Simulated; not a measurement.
Substrate model: Si(111) 1x1 surface, 6 top atoms, 3 bilayers, bottom bilayer H-capped and fixed, every top atom capped by H; cell 11.5 x 6.6 Å; two neighbouring H replaced by OH; about 9 Å thick over its heavy atoms, 18 atoms held. These are PBE-D3(BJ) (plane waves to 420 eV, PAW) values and carry that method's errors. Sampling: 1x2x1 k points. The slab states were run without spin polarisation. No spin-orbit coupling. A thicker slab, a larger cell or a denser mesh can move such energies by a tenth of an eV or more. All energies are electronic energies at 0 K, without vibrations. Relaxed states are local minima reached from one prepared geometry each.

One HfCl4 a cell is brought to Si(111):H with two OH. Relaxed result near the molecule:

| atom | x (Å) | y (Å) | z (Å) |
|---|---|---|---|
| H(29) | 3.799 | -0.077 | 10.968 |
| H(44) | 7.699 | 6.825 | 11.045 |
| H(45) | 9.717 | 3.240 | 11.038 |
| O(46) | 5.161 | 3.370 | 11.176 |
| H(47) | 4.166 | 3.276 | 11.202 |
| O(48) | 2.334 | 3.189 | 11.101 |
| H(49) | 2.147 | 3.910 | 11.730 |
| Hf(a0) | 5.786 | 3.340 | 13.413 |
| Cl(a1) | 5.692 | 1.015 | 13.182 |
| Cl(a2) | 3.720 | 4.485 | 13.637 |
| Cl(a3) | 7.715 | 4.370 | 12.555 |
| Cl(a4) | 6.391 | 3.448 | 15.654 |

**Question.** What is the adsorption energy against the free HfCl4 and the slab before, and how much of it is dispersion?

**Answer.** -0.89 eV (negative: bound); the D3 term gives -0.68 eV of it. Bonds to the surface: O(46)-Hf(a0) 2.32 Å.
